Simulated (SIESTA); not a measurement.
## Worked example: self-consistent single point of KCl (Fm-3m, 2 atoms in the cell) in SIESTA

Method of the run: GGA PBE, numerical atomic orbitals DZP, PseudoDojo PBE standard norm-conserving potentials (rewritten from UPF to PSML) in SIESTA 5.4.2.

This input was run:

```
# files in the folder: K.psml Cl.psml (PseudoDojo PBE standard)
SystemName  KCl
SystemLabel KCl

NumberOfAtoms                2
NumberOfSpecies              2
%block ChemicalSpeciesLabel
  1 19 K
  2 17 Cl
%endblock ChemicalSpeciesLabel
LatticeConstant              1.0 Bohr
%block LatticeVectors
     0.000000000    5.943188662    5.943188662
     5.943188662    0.000000000    5.943188662
     5.943188662    5.943188662    0.000000000
%endblock LatticeVectors
AtomicCoordinatesFormat      Bohr
%block AtomicCoordinatesAndAtomicSpecies
     0.000000000    0.000000000    0.000000000  1
     5.943188662    5.943188662    5.943188662  2
%endblock AtomicCoordinatesAndAtomicSpecies

XC.functional                GGA
XC.authors                   PBE
PAO.BasisSize                DZP
PAO.EnergyShift              0.01 Ry
MeshCutoff                   350 Ry
%block kgrid.MonkhorstPack
    6   0   0  0.0
    0   6   0  0.0
    0   0   6  0.0
%endblock kgrid.MonkhorstPack
OccupationFunction           FD
ElectronicTemperature        580.23 K

MaxSCFIterations             150
SCF.Mixer.Method             Pulay
SCF.Mixer.Weight             0.25
SCF.Mixer.History            8
SCF.DM.Tolerance             1.0E-05
Diag.ParallelOverK           true
WriteForces                  true
```

Output, abridged:

```
reinit: Reading from file input.fdf

reinit: System Name: KCl
reinit: System Label: KCl

coor:   Atomic-coordinates input format  =     Cartesian coordinates
coor:                                            (in Bohr units)

siesta: Atomic coordinates (Bohr) and species
siesta:      0.00000   0.00000   0.00000  1        1
siesta:      5.94319   5.94319   5.94319  2        2

siesta: System type = bulk

initatomlists: Number of atoms, orbitals, and projectors:      2    22    36

siesta: ******************** Simulation parameters ****************************
redata: Spin configuration                          = none
redata: Time-Reversal Symmetry                      = T
redata: Number of Atomic Species                    =        2
redata: Mesh Cutoff                                 =   350.0000 Ry
redata: Net charge of the system                    =     0.0000 |e|
redata: Min. number of SCF Iter                     =        0
redata: Max. number of SCF Iter                     =      150
redata: SCF convergence failure will abort job
redata: SCF mix quantity                            = Hamiltonian
redata: Mix DM or H after convergence               =   F
redata: Recompute H after scf cycle                 =   F
redata: Mix DM in first SCF step                    =   T
redata: No kicks to SCF
redata: DM Mixing Weight for Kicks                  =     0.5000
redata: Require Harris convergence for SCF          =   F
redata: Harris energy tolerance for SCF             =     0.000100 eV
redata: Require DM convergence for SCF              =   T
redata: DM tolerance for SCF                        =     0.000010
redata: Require EDM convergence for SCF             =   F
redata: EDM tolerance for SCF                       =     0.001000 eV
redata: Require H convergence for SCF               =   T
redata: Hamiltonian tolerance for SCF               =     0.001000 eV
redata: Require (free) Energy convergence for SCF   =   F
redata: (free) Energy tolerance for SCF             =     0.000100 eV
redata: Using DFT-D3 dispersion                     =   F
redata: Using Saved Data (generic)                  =   F
redata: Method of Calculation                       = Diagonalization
redata: Electronic Temperature                      =   580.2300 K
redata: Number of TDED substeps                     =        3
redata: Dynamics option                             = Single-point calculation
redata: Save all siesta data in one NC              =   F
redata: ***********************************************************************

%block SCF.Mixers
  Pulay
%endblock SCF.Mixers

%block SCF.Mixer.Pulay
  # Mixing method
  method pulay
  variant stable

  # Mixing options
  weight 0.2500
  weight.linear 0.2500
  history 8
%endblock SCF.Mixer.Pulay

DM_history_depth set to one: no extrapolation allowed by default for geometry relaxation
Size of DM history Fstack: 1
Total number of electrons:    16.000000
Total ionic charge:    16.000000

* ProcessorY, Blocksize:    1  23

* Orbital distribution balance (max,min):    22    22

k-point displ. along   1 input, could be:     0.00    0.50
k-point displ. along   2 input, could be:     0.00    0.50
k-point displ. along   3 input, could be:     0.00    0.50
 Kpoints in:          144 . Kpoints trimmed:          132

siesta: k-grid: Number of k-points = 132
siesta: k-points from Monkhorst-Pack grid
siesta: k-cutoff (effective) =    13.343 Ang
siesta: k-point supercell and displacements
siesta: k-grid:     6     0     0      0.000
siesta: k-grid:     0     6     0      0.000
siesta: k-grid:     0     0     6      0.000

diag: Algorithm                                     = D&C
diag: Parallel over k                               =   F
diag: Use parallel 2D distribution                  =   F
diag: Parallel block-size                           = 23
diag: Parallel distribution                         =     1 x     1
diag: Used triangular part                          = Lower
diag: Absolute tolerance                            =  0.100E-15
diag: Orthogonalization factor                      =  0.100E-05
diag: Memory factor                                 =  1.0000

superc: Internal auxiliary supercell:     7 x     7 x     7  =     343
superc: Number of atoms, orbitals, and projectors:    686   7546  12348

                        Single-point calculation

superc: Internal auxiliary supercell:     7 x     7 x     7  =     343
superc: Number of atoms, orbitals, and projectors:    686   7546  12348

outcell: Unit cell vectors (Ang):
        0.000000    3.145000    3.145000
        3.145000    0.000000    3.145000
        3.145000    3.145000    0.000000

outcell: Cell vector modules (Ang)   :    4.447702    4.447702    4.447702
outcell: Cell angles (23,13,12) (deg):     60.0000     60.0000     60.0000
outcell: Cell volume (Ang**3)        :     62.2145
new_DM -- step:     1
Initializing Density Matrix...

Attempting to read DM from file... Failed...
DM filled with atomic data:

InitMesh: MESH = 48 x 48 x 48 = 110592
InitMesh: Mesh cutoff (required, used) =   350.000   482.841 Ry

stepf: Fermi-Dirac step function

        iscf     Eharris(eV)        E_KS(eV)     FreeEng(eV)     dDmax    Ef(eV) dHmax(eV)
   scf:    1    -1269.011665    -1266.652597    -1266.652597  0.491512 -5.987471  2.362749
   scf:    2    -1266.833052    -1266.749376    -1266.749376  0.048843 -3.485189  1.506300
   scf:    3    -1266.817726    -1266.791209    -1266.791209  0.059455 -4.274993  0.379122
   scf:    4    -1266.796092    -1266.793990    -1266.793990  0.026240 -4.595427  0.031476
   scf:    5    -1266.769517    -1266.783483    -1266.783483  0.038233 -5.081796  0.578614
   scf:    6    -1266.800914    -1266.794026    -1266.794026  0.043953 -4.564559  0.001037
   scf:    7    -1266.794026    -1266.794026    -1266.794026  0.000067 -4.563663  0.000247
mix: Pulay -- inversion failed, > SVD [rank/size] 3 / 6
   scf:    8    -1266.794026    -1266.794026    -1266.794026  0.000025 -4.563630  0.000007
mix: Pulay -- inversion failed, > SVD [rank/size] 3 / 7
   scf:    9    -1266.794026    -1266.794026    -1266.794026  0.000001 -4.563632  0.000005

SCF Convergence by DM+H criterion
max |DM_out - DM_in|         :     0.0000005640
max |H_out - H_in|      (eV) :     0.0000051250
SCF cycle converged after 9 iterations

Using DM_out to compute the final energy and forces

siesta: E_KS(eV) =            -1266.7940

siesta: E_KS - E_eggbox =     -1266.7940

siesta: Atomic forces (eV/Ang):
     1    0.000000   -0.000000   -0.000000
     2    0.000000   -0.000000    0.000000
   Tot    0.000000   -0.000000    0.000000
   Max    0.000000
   Res    0.000000    sqrt( Sum f_i^2 / 3N )
   Max    0.000000    constrained

Stress tensor Voigt[x,y,z,yz,xz,xy] (kbar):      -11.15      -11.15      -11.15       -0.01       -0.01       -0.01
(Free)E + p*V (eV/cell)    -1266.3612
Target enthalpy (eV/cell)    -1266.7940

siesta: Program's energy decomposition (eV):
siesta: Ebs     =      -267.297137
siesta: Eions   =      2332.125534
siesta: Ena     =       740.483224
siesta: Ekin    =       434.076676
siesta: Enl     =       175.108921
siesta: Eso     =         0.000000
siesta: Edftu   =         0.000000
siesta: DEna    =        13.072746
siesta: DUscf   =         0.275594
siesta: DUext   =         0.000000
siesta: Ex      =      -276.508036
siesta: Ec      =       -21.177618
siesta: Exc     =      -297.685654
siesta: Eharris =     -1266.794026
siesta: Etot    =     -1266.794026
siesta: FreeEng =     -1266.794026

siesta: Stress tensor (static) (eV/Ang**3):
siesta:    -0.006957   -0.000003   -0.000003
siesta:    -0.000003   -0.006957   -0.000003
siesta:    -0.000003   -0.000003   -0.006957

siesta: Cell volume =         62.214547 Ang**3

siesta: Pressure (static):
siesta:                Solid            Molecule  Units
siesta:           0.00007577          0.00007577  Ry/Bohr**3
siesta:           0.00695720          0.00695720  eV/Ang**3
siesta:          11.14666958         11.14666958  kBar
```

The run converged in 9 iterations.

The starting cell has typed, rounded lattice constants, without a prior relaxation at this level. Values carry the incompleteness of an atom-centred basis.
